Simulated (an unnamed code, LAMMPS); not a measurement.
Crystalline Al, 864 atoms, one frame of classical dynamics at 300 K, cell scaled from the potential's lattice parameter to the PBE one and held. Cell 24.25 × 24.25 × 24.25 Å, Al864, 864 atoms. Prepared with Mendelev's EAM (Al_mm.eam.fs) (LAMMPS): 30 ps at 300 K at fixed volume, last frame. 

Basis: localised support functions (accuracy medium) on a full density matrix. k-points: zone centre alone; occupations: Fermi-Dirac, 0.10 eV; spin polarisation not allowed. Spin-orbit coupling is left out.

**Question.** What energy and bonding does PBE, support functions at accuracy medium on the grid of 420 eV in the unnamed code give?

**Answer.** 
* **energy of this one frame (with the electrons' smearing term) over the static perfect crystal, per atom**: 42 meV/atom
* **coordination (neighbours within 3.231 Å)**: 0.1 % 10-fold, 0.5 % 11-fold, 99.4 % 12-fold
* **Al-Al bonds, mean ± spread**: 2.863 ± 0.110 Å
* **pressure (static part)**: 1.54 GPa
